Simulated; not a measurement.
Effect of holes 7.0×10^21 cm⁻³ on CaF2

Base system: CaF$_{2}$ (space group Pmc2_1, No. 26; a = 3.470 Å, b = 4.105 Å, c = 5.876 Å; a cell from a computed database, its experimental status unchecked).

Perturbation: 0.586 holes added to each cell, a density of 7.0×10^21 cm⁻³, with a uniform compensating background, the atoms relaxed at fixed cell, and a 300 K Fermi–Dirac width.

The values are results of PBEsol, PAW, 420 eV (spin-orbit coupling left out), earlier PAW set, not measurements. k-mesh 13×11×8 (Γ-centred); smearing 0.0259 eV (Fermi–Dirac).

* **Gap between the host's bands**: 6.97 eV (base 6.32 eV)
* **Gap character**: indirect, S → Γ (base indirect, S → Γ)
* **Fermi level relative to the doped band's edge (positive inside the band; to 0.05 eV)**: +0.20 eV

Final structure:

```xyz
6
Lattice="3.4696 0.0000 0.0000 0.0000 4.1055 0.0000 0.0000 0.0000 5.8757" Properties=species:S:1:pos:R:3 pbc="T T T"
Ca     0.0000     0.6203     4.1376
Ca     0.0000     3.4852     1.1998
F      1.7348     0.3648     5.7372
F      1.7348     3.7407     2.7993
F      0.0000     2.6391     5.0084
F      0.0000     1.4664     2.0706
```
Cell charge +0.585872.

Carriers are added with a uniform compensating background; total energy and stress of such cells depend on the potential's zero and are not compared; many-body gap narrowing is missing at this level. The run was not spin-polarised, though holes in narrow F 2p bands can turn magnetic. Stability against spin polarisation and distortions was not tested.
